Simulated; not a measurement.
Cell of (CdS)6/(CdSe)6 zinc blende (001) superlattice on CdSe -2.0% (CdS and CdSe held in this type, which need not be the stable form), relaxed at this level with a, b, angles of the cell held:

```yaml
crystal:
  lattice:
    - [4.29403, 0.00000, 0.00000]
    - [0.00000, 4.29403, 0.00000]
    - [0.00000, 0.00000, 36.23507]
  atoms:
    - { symbol: Cd, position: [0.00000, 0.00000, 0.00372] }
    - { symbol: S, position: [0.50000, 0.00000, 0.04334] }
    - { symbol: Cd, position: [0.50000, 0.50000, 0.08285] }
    - { symbol: S, position: [0.00000, 0.50000, 0.12228] }
    - { symbol: Cd, position: [0.00000, 0.00000, 0.16171] }
    - { symbol: S, position: [0.50000, 0.00000, 0.20113] }
    - { symbol: Cd, position: [0.50000, 0.50000, 0.24054] }
    - { symbol: S, position: [0.00000, 0.50000, 0.27996] }
    - { symbol: Cd, position: [0.00000, 0.00000, 0.31938] }
    - { symbol: S, position: [0.50000, 0.00000, 0.35880] }
    - { symbol: Cd, position: [0.50000, 0.50000, 0.39824] }
    - { symbol: S, position: [0.00000, 0.50000, 0.43775] }
    - { symbol: Cd, position: [0.00000, 0.00000, 0.47737] }
    - { symbol: Se, position: [0.50000, 0.00000, 0.52114] }
    - { symbol: Cd, position: [0.50000, 0.50000, 0.56493] }
    - { symbol: Se, position: [0.00000, 0.50000, 0.60882] }
    - { symbol: Cd, position: [0.00000, 0.00000, 0.65272] }
    - { symbol: Se, position: [0.50000, 0.00000, 0.69663] }
    - { symbol: Cd, position: [0.50000, 0.50000, 0.74054] }
    - { symbol: Se, position: [0.00000, 0.50000, 0.78446] }
    - { symbol: Cd, position: [0.00000, 0.00000, 0.82837] }
    - { symbol: Se, position: [0.50000, 0.00000, 0.87227] }
    - { symbol: Cd, position: [0.50000, 0.50000, 0.91615] }
    - { symbol: Se, position: [0.00000, 0.50000, 0.95995] }
```

Level of theory: PBE (plane waves to 420 eV, PAW). Scalar-relativistic, without spin–orbit coupling. Its k-point mesh 6×6×1, Fermi–Dirac width 0.01 eV.

Q: Give the plane-averaged electrostatic potential energy of an electron along the normal (the smooth PAW potential, whose shape near the atoms and level in each layer depend on the PAW set, so that a step between the layers is no band offset by itself), about its mean over the cell.

A: (z (Å), V (eV)): (0.000, -0.61); (0.596, -0.01); (1.193, -0.54); (1.789, -0.73); (2.386, 0.17); (3.131, -0.62); (3.728, 0.07); (4.324, -0.79); (4.921, -0.35); (5.517, -0.24); (6.114, -0.42); (6.710, -0.17); (7.307, -0.80); (7.903, -0.09); (8.500, -0.49); (9.245, 0.09); (9.842, -0.66); (10.438, -0.67); (11.035, 0.10); (11.631, -0.68); (12.227, 0.14); (12.824, -0.76); (13.420, -0.48); (14.017, -0.10); (14.613, -0.54); (15.359, -0.31); (15.955, -0.79); (16.552, 0.07); (17.148, -0.62); (17.745, 0.11); (18.341, 0.62); (18.938, 0.87); (19.534, 0.54); (20.131, -0.20); (20.727, -0.40); (21.473, 0.59); (22.069, 0.87); (22.666, 0.58); (23.262, -0.06); (23.858, -0.50); (24.455, 0.53); (25.051, 0.84); (25.648, 0.73); (26.244, 0.42); (26.841, -0.72); (27.586, 0.53); (28.183, 0.82); (28.779, 0.76); (29.376, 0.49); (29.972, -0.71); (30.569, 0.35); (31.165, 0.70); (31.762, 0.85); (32.358, 0.52); (32.955, -0.43); (33.700, 0.23); (34.297, 0.66); (34.893, 0.86); (35.489, 0.52); (36.086, -0.31)
